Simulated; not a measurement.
**Response to strain in WSe2**

Start from WSe₂ (space group P6_3/mmc, No. 194; a = 3.2305 Å, c = 12.4111 Å; layered, stacked along the Cartesian z axis). Axes: x lies along a and z along c of the hexagonal cell.

Strains are applied to the cell and any free atomic positions relax; under biaxial strain the out-of-plane vector relaxes too.

Level of theory: PBEsol-D3(BJ)/PAW, spin-orbit coupling left out.

Notes on the quantities. in-plane stress: mean in-plane stress (compression positive).

```csv
case,out-of-plane strain,in-plane stress
"biaxial strain +0.60 %, plane normal [001], relaxed out of plane",-0.24 %,-1.5 GPa
"biaxial strain +1.20 %, plane normal [001], relaxed out of plane",?,?
"biaxial strain +1.80 %, plane normal [001], relaxed out of plane",-0.71 %,-4.3 GPa
"biaxial strain +2.40 %, plane normal [001], relaxed out of plane",-0.94 %,-5.6 GPa
"biaxial strain +3.00 %, plane normal [001], relaxed out of plane",-1.16 %,-6.9 GPa
```

Complete the table.


- biaxial strain +1.20 %, plane normal [001], relaxed out of plane, out-of-plane strain: -0.48 %
- biaxial strain +1.20 %, plane normal [001], relaxed out of plane, in-plane stress: -3.0 GPa

Whether these cells are dynamically stable was not tested.
